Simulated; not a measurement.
**How far PBE and PBEsol part for LiTaO3, Ta on a O site (antisite)**

The parent structure is a 20-atom supercell of LiTaO$_{3}$ (space group R3c, No. 161; a = 5.191 Å, c = 13.914 Å (hexagonal axes)) at its relaxed geometry.

(Cell as relaxed with PBE.)

Levels (PAW, earlier PAW set): PBE (420 eV, without spin-orbit coupling); PBEsol (420 eV, without spin-orbit coupling).

Each level relaxes its own structure.

The change: a neutral Ta on a O site (antisite), atoms relaxed at fixed cell, starting from a slightly rattled geometry.

```csv
quantity,PBE,PBEsol
pressure,4.2 GPa,4.0 GPa
shift of the substituted atom off its lattice site,2.11 Å,2.07 Å
total moment of the cell,0.6 μB,0.0 μB
gap of the supercell,zero,zero
```

PBE's pressure lies 0.2 GPa above PBEsol's; PBE's total moment of the cell lies 0.6 μB above PBEsol's; the two agree on the gap of the supercell. Neither level is exact; PBEsol is the comparison here, not a measurement.

The magnetic state is the one reached from the starting moments; the real material's order can differ, and small cells can't hold many antiferromagnetic ones. The cell is small, so the values are those of an ordered compound at a high defect concentration; dilute-limit values will differ. The mesh was chosen for an insulator and is coarse for the gapless case. With Ta present, leaving out spin-orbit coupling can change the band edges. PBEsol's run lost its seeded moments, while PBE's ended with a net moment. The k-meshes differ (5×3×5 for PBE, 5×4×5 for PBEsol), so the difference in moment may come from the mesh or the state reached rather than from the functional. No Hubbard U is applied, and correlation can decide whether such a compound is a metal.
